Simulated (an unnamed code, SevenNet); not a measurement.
For RhCuO2 (R-3m, No. 166; start mp-14116), the machine-learned potential SevenNet-l3i5 (trained on PBE and PBE+U data) gives:

| Property | Value |
|---|---|
| equilibrium lattice constant a | 3.130 Å |
| c axis length | 17.194 Å |

**Question.** What does PBEsol in the unnamed code (plane waves, PAW) give for the same quantities?

**Answer.** 
- lattice constant a: 3.071 Å (falls by 1.9 %)
- lattice parameter c: 16.915 Å (falls by 1.6 %)

Changes are worked out from the printed values.

Unless a cell is named, each level is at its own relaxed cell (SevenNet-l3i5 12.16, PBEsol 11.51 Å³/atom).

Caveats: the relaxation could not lower the start's symmetry, so the cell can be a saddle point above a distorted one (SevenNet-l3i5, PBEsol). The unnamed code's density-functional and Hartree–Fock values are scalar-relativistic unless marked +SOC, with PAW data made under PBE.

A start named mp-… is a Materials Project structure, which can be a computed phase never made.

The unnamed code is a first-principles code.
